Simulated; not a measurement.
Starting geometry of a relaxation of a model of amorphous Hf18O39Ga2, as a machine-learned potential (CHGNet) left it. It is a model cell: composition and starting density were chosen by hand, and all elements were melted together.

```yaml
crystal:
  lattice:
    - [9.12047, 0.00000, 0.00000]
    - [0.00000, 9.12047, 0.00000]
    - [0.00000, 0.00000, 9.12047]
  atoms:
    - { symbol: Hf, position: [0.53753, 0.09146, 0.98183] }
    - { symbol: Hf, position: [0.10043, 0.30110, 0.17485] }
    - { symbol: Hf, position: [0.39279, 0.47863, 0.01310] }
    - { symbol: Hf, position: [0.55264, 0.58278, 0.38505] }
    - { symbol: Hf, position: [0.75613, 0.97389, 0.26719] }
    - { symbol: Hf, position: [0.93486, 0.74816, 0.95640] }
    - { symbol: Hf, position: [0.22295, 0.66323, 0.67457] }
    - { symbol: Hf, position: [0.56374, 0.73166, 0.79679] }
    - { symbol: Hf, position: [0.43000, 0.23721, 0.32777] }
    - { symbol: Hf, position: [0.81502, 0.34238, 0.44945] }
    - { symbol: Hf, position: [0.13489, 0.98606, 0.46155] }
    - { symbol: Hf, position: [0.46330, 0.91084, 0.49686] }
    - { symbol: Hf, position: [0.70147, 0.39645, 0.80768] }
    - { symbol: Hf, position: [0.96636, 0.67469, 0.32836] }
    - { symbol: Hf, position: [0.80391, 0.04026, 0.68097] }
    - { symbol: Hf, position: [0.05288, 0.39220, 0.82922] }
    - { symbol: Hf, position: [0.29097, 0.80912, 0.10183] }
    - { symbol: Hf, position: [0.19987, 0.04860, 0.83492] }
    - { symbol: O, position: [0.34821, 0.69022, 0.90353] }
    - { symbol: O, position: [0.39709, 0.42718, 0.44380] }
    - { symbol: O, position: [0.10753, 0.70851, 0.16295] }
    - { symbol: O, position: [0.89622, 0.21644, 0.25805] }
    - { symbol: O, position: [0.29941, 0.88341, 0.33689] }
    - { symbol: O, position: [0.58097, 0.33153, 0.00872] }
    - { symbol: O, position: [0.38212, 0.18541, 0.80987] }
    - { symbol: O, position: [0.63782, 0.36383, 0.29461] }
    - { symbol: O, position: [0.27102, 0.89962, 0.64950] }
    - { symbol: O, position: [0.75533, 0.11367, 0.47244] }
    - { symbol: O, position: [0.94978, 0.91035, 0.37939] }
    - { symbol: O, position: [0.32780, 0.31310, 0.15407] }
    - { symbol: O, position: [0.12035, 0.87426, 0.94649] }
    - { symbol: O, position: [0.17086, 0.45810, 0.00977] }
    - { symbol: O, position: [0.54199, 0.07454, 0.23030] }
    - { symbol: O, position: [0.32846, 0.01549, 0.02851] }
    - { symbol: O, position: [0.60829, 0.81733, 0.35932] }
    - { symbol: O, position: [0.83222, 0.78133, 0.15840] }
    - { symbol: O, position: [0.49267, 0.48806, 0.80461] }
    - { symbol: O, position: [0.86850, 0.38981, 0.97673] }
    - { symbol: O, position: [0.44224, 0.61895, 0.17928] }
    - { symbol: O, position: [0.08565, 0.19820, 0.94913] }
    - { symbol: O, position: [0.75121, 0.08219, 0.07047] }
    - { symbol: O, position: [0.56061, 0.87583, 0.95279] }
    - { symbol: O, position: [0.62846, 0.37758, 0.59186] }
    - { symbol: O, position: [0.22684, 0.43172, 0.68764] }
    - { symbol: O, position: [0.74281, 0.62181, 0.85080] }
    - { symbol: O, position: [0.62222, 0.89936, 0.65589] }
    - { symbol: O, position: [0.89564, 0.35775, 0.66781] }
    - { symbol: O, position: [0.10162, 0.70325, 0.50375] }
    - { symbol: O, position: [0.04045, 0.07254, 0.65293] }
    - { symbol: O, position: [0.04704, 0.61903, 0.80535] }
    - { symbol: O, position: [0.18397, 0.16482, 0.33771] }
    - { symbol: O, position: [0.01443, 0.45356, 0.31488] }
    - { symbol: O, position: [0.68695, 0.16751, 0.80567] }
    - { symbol: O, position: [0.77537, 0.57393, 0.42033] }
    - { symbol: O, position: [0.85848, 0.88922, 0.82317] }
    - { symbol: O, position: [0.44916, 0.68615, 0.57516] }
    - { symbol: O, position: [0.41651, 0.13102, 0.52254] }
    - { symbol: Ga, position: [0.75707, 0.28870, 0.12094] }
    - { symbol: Ga, position: [0.41282, 0.33126, 0.64627] }
```

Calculation: PBE, scalar-relativistic without spin-orbit coupling (plane waves to 420 eV, PAW). Sampling: the zone centre alone; Fermi-Dirac width 0.02 eV; no spin polarisation. The cell may change its shape at fixed volume.

Neighbours within Hf-Hf 3.34 Å, Hf-O 2.58 Å, Hf-Ga 3.01 Å, O-O 1.58 Å, O-Ga 2.26 Å, Ga-Ga 2.68 Å count as bonded. Two cations that share two anions don't count as bonded, nor two that share one unless they lie closer than Hf-Hf 3.25 Å, Hf-Ga 2.93 Å, Ga-Ga 2.61 Å.

Question: What does the relaxation do?

Answer: The energy falls by 32 meV/atom in 19 steps, and the largest force component goes from 0.47 to 0.020 eV/Å. The run converged. Stress components of up to 0.8 GPa stay. Mean coordination at one set of cut-offs (metal atoms count anions alone where O, N, F or Cl are present): Hf 6.11 to 6.22, O 3.10 to 3.13, Ga 5.50 to 5.00.

Question: How do the atoms move (Å, apart from the cell's own change and a common shift)?

Answer: 
```tsv
atom	dx	dy	dz
O43	0.54	0.82	-0.18
O31	-0.10	-0.43	-0.69
O54	0.24	-0.02	-0.71
O33	0.00	-0.24	0.56
O50	-0.41	-0.29	-0.11
Hf17	0.42	-0.12	0.25
O47	-0.09	-0.43	0.01
Hf7	-0.26	0.15	0.28
O53	-0.34	0.12	-0.19
O41	-0.39	0.08	0.02
Hf6	-0.29	0.01	-0.26
O36	0.28	0.20	-0.13
O52	0.22	-0.07	0.24
O25	-0.24	0.13	0.18
Ga59	-0.31	0.03	0.08
O21	0.31	0.04	-0.04
O40	-0.19	-0.18	0.16
Hf10	0.22	0.15	-0.14
Hf4	0.27	-0.03	0.11
O45	-0.25	0.13	0.06
Hf1	-0.21	0.07	-0.18
O35	0.25	-0.09	0.07
Hf14	0.22	0.13	-0.09
Hf15	0.02	0.26	-0.03
O42	-0.23	0.00	0.13
O20	0.20	-0.04	0.16
O55	-0.09	0.24	0.00
O48	-0.05	0.22	0.10
O37	-0.02	-0.17	-0.18
O30	0.09	-0.22	-0.03
O34	-0.18	-0.15	0.02
Hf16	-0.07	-0.21	0.05
O57	-0.09	0.11	0.16
Hf2	0.08	-0.13	0.12
Hf11	0.08	-0.11	0.14
O22	0.00	0.03	-0.19
Hf18	-0.11	-0.11	0.10
O23	0.13	-0.09	0.10
Hf8	-0.17	0.04	-0.07
O49	0.14	0.08	0.09
O46	-0.02	0.16	0.09
O38	-0.13	0.07	-0.10
Hf12	0.14	0.11	-0.02
O32	-0.02	-0.17	0.06
O44	-0.14	0.08	0.07
O39	0.10	-0.14	-0.02
Hf3	-0.03	-0.15	-0.07
O27	0.14	0.05	0.07
Hf13	0.01	0.11	-0.12
O19	-0.01	-0.16	-0.03
O26	0.05	-0.13	0.04
O28	0.11	0.04	-0.06
O51	0.03	-0.08	0.10
Ga58	-0.09	0.04	-0.06
O56	0.08	0.08	0.00
Hf9	0.07	-0.01	0.07
O29	0.06	0.05	0.03
O24	-0.04	0.07	-0.02
Hf5	0.07	0.04	-0.01
```
